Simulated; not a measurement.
## Worked sum: energy of one form of GaAs over another

Subject: the energy of one form of GaAs over another. The value is E(A) − E(B), in meV per atom.

A: GaAs (wurtzite, P6₃mc), 4 atoms in the cell; this is a structure built by hand that this text hasn't matched to a measured one.
```
GaAs
1.0
    4.04990     0.00000     0.00000
   -2.02495     3.50731     0.00000
    0.00000     0.00000     6.67657
Ga As
2 2
Direct
  0.33333   0.66667   0.99991
  0.66667   0.33333   0.49991
  0.33333   0.66667   0.37409
  0.66667   0.33333   0.87409
```

B: GaAs (zinc blende, F-43m), 2 atoms in the cell. Conventional cell: a = b = c = 5.7461 Å, α = β = γ = 90.00°.

The program with PAW potentials; structures come from PBE relaxations, nuclei static, no net charge. The program runs with its PAW set soft_1. Other levels take these structures. The lattices are those relaxed with PBE, so at other levels the solids can be strained, which adds to the spread. A D4 dispersion term was computed beside r2SCAN and is taken off here; PBEsol was run without one.

Total energies of the cells in eV, at zero smearing width. They compare only within one column; the weights balance every element.

```json
[
 {"cell": "A: GaAs (wurtzite)", "atoms": "4", "weight": "+1", "r2SCAN": "-17311.46561", "PBEsol": "-17113.65859"},
 {"cell": "B: GaAs (zinc blende)", "atoms": "2", "weight": "−2", "r2SCAN": "-8655.75525", "PBEsol": "-8556.85013"}
]
```

r2SCAN: (-17311.46561) − 2 × (-8655.75525) = 0.045 eV; dividing by 4 atoms gives 11 meV/atom.

PBEsol: (-17113.65859) − 2 × (-8556.85013) = 0.042 eV; dividing by 4 atoms gives 10 meV/atom.

What follows from the r2SCAN value: Against the thermal energy at 300 K, k_BT = 25.9 meV, the difference of 11.2 meV per atom is 0.43 k_BT. To turn the order at 1000 K, where k_BT = 86.2 meV, the higher one would need 0.13 k_B per atom more entropy.
